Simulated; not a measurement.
**Worked sum: formation energy of MgAl3N3O (Pm) from the elements**

This concerns the formation energy of MgAl3N3O (Pm) from the elements. Reaction: Mg (hcp) + 3 Al (fcc) + 1/2 O2 (gas) + 3/2 N2 (gas) → MgAl3N3O (Pm). Negative: the products are lower in energy. The value is per atom of the solid.

MgAl3N3O (Pm), 8 atoms in the cell; this is a structure built by hand that this text hasn't matched to a measured one. Conventional cell: a = 5.0858 Å, b = 3.1721 Å, c = 5.5309 Å, α = γ = 90.00°, β = 90.10°.

Setting: static, neutral cells (PAW) whose structures rest at the PBE level. The program runs with its PAW set soft_1. Other levels take these structures. The lattices are those relaxed with PBE, so at other levels the solids can be strained, which adds to the spread. Neither level includes a dispersion term. Space groups of crystals are read within 0.01 Å.

Total energies of the cells in eV, at zero smearing width. They compare only within one column; the weights balance every element.

```csv
cell,atoms,weight,PBE,LDA
MgAl3N3O (Pm),8,+2,-5265.41654,-5127.87315
Mg (hcp),2,−1,-3847.60560,-3803.18999
Al (fcc),1,−6,-537.50448,-512.87114
O2 (gas),2,−1,-1129.95062,-1104.71534
N2 (gas),2,−3,-768.03289,-747.15631
```

PBE: 2 × (-5265.41654) − (-3847.60560) − 6 × (-537.50448) − (-1129.95062) − 3 × (-768.03289) = -24.151 eV; dividing by 16 atoms gives -1.51 eV/atom.

LDA: 2 × (-5127.87315) − (-3803.18999) − 6 × (-512.87114) − (-1104.71534) − 3 × (-747.15631) = -29.145 eV; dividing by 16 atoms gives -1.82 eV/atom.

What follows from the PBE value: A formula unit of MgAl3N3O has 8 atoms, so it forms with -1.5095 × 8 = -12.076 eV, or -1165.2 kJ/mol at 96.485 kJ/mol per eV.
